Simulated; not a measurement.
The reference is GaAs in the rock salt structure (space group Fm-3m, No. 225; a = 5.3295 Å; a hypothetical phase, not in the database extracts checked).

Structures relaxed with r2SCAN (plane waves to 500 eV, PAW, scalar-relativistic without spin-orbit coupling).

Base:

Simulated powder pattern, Cu Kα1, λ = 1.54056 Å (kinematic, ideal powder, no thermal factors, no anomalous dispersion; the 14 strongest lines at most, above 2 %, up to 2θ = 90°):

```tsv
2θ (°)	I/Imax (%)	hkl
33.60	100	(200)
48.26	71	(220)
60.09	24	(222)
70.64	11	(400)
80.54	30	(420)
```

One thing is altered: a fraction x = 0.25 of the As sites is given to P, ordered in a cell of 8 atoms (starting symmetry C2/m) and fully relaxed.

Starting cell:

```
Ga4As3P
1.0
    0.00000    -2.63920    -2.63920
   -2.63920    -2.63920     5.27840
   -5.27840     2.63920    -2.63920
P As Ga
1 3 4
Direct
  0.00000   0.00000   0.00000
  0.50000   0.00000   0.50000
  0.75000   0.50000   0.25000
  0.25000   0.50000   0.75000
  0.87500   0.75000   0.62500
  0.37500   0.75000   0.12500
  0.62500   0.25000   0.87500
  0.12500   0.25000   0.37500
```

Problem. Where do the lines fall after the change?

Solution. 
Simulated powder pattern, Cu Kα1, λ = 1.54056 Å (kinematic, ideal powder, no thermal factors, no anomalous dispersion; the 14 strongest lines at most, above 2 %, up to 2θ = 90°):

```json
[
 {"2θ (°)": "33.93", "d (Å)": "2.640", "I/Imax (%)": "50", "hkl": "(202)"},
 {"2θ (°)": "33.94", "d (Å)": "2.639", "I/Imax (%)": "100", "hkl": "(3 1 -1)"},
 {"2θ (°)": "48.54", "d (Å)": "1.874", "I/Imax (%)": "17", "hkl": "(6 0 -2)"},
 {"2θ (°)": "48.62", "d (Å)": "1.871", "I/Imax (%)": "36", "hkl": "(511)"},
 {"2θ (°)": "48.88", "d (Å)": "1.862", "I/Imax (%)": "35", "hkl": "(1 1 -3)"},
 {"2θ (°)": "48.99", "d (Å)": "1.858", "I/Imax (%)": "18", "hkl": "(020)"},
 {"2θ (°)": "60.31", "d (Å)": "1.533", "I/Imax (%)": "9.0", "hkl": "(800)"},
 {"2θ (°)": "60.76", "d (Å)": "1.523", "I/Imax (%)": "8.5", "hkl": "(4 0 -4)"},
 {"2θ (°)": "60.92", "d (Å)": "1.519", "I/Imax (%)": "18", "hkl": "(222)"},
 {"2θ (°)": "71.44", "d (Å)": "1.319", "I/Imax (%)": "11", "hkl": "(6 2 -2)"},
 {"2θ (°)": "81.26", "d (Å)": "1.183", "I/Imax (%)": "7.5", "hkl": "(713)"},
 {"2θ (°)": "81.29", "d (Å)": "1.183", "I/Imax (%)": "7.4", "hkl": "(820)"},
 {"2θ (°)": "81.65", "d (Å)": "1.178", "I/Imax (%)": "7.2", "hkl": "(115)"},
 {"2θ (°)": "81.84", "d (Å)": "1.176", "I/Imax (%)": "7.5", "hkl": "(3 3 -1)"}
]
```

The indices refer to each structure's own conventional cell; one index is shown for lines that coincide. The space group is now C2/m (No. 12).

These are small ordered cells, not random alloys; other orderings at the same x differ. No phonon test of stability was made. All final runs are without spin polarisation.

The program is a code for electronic structure.
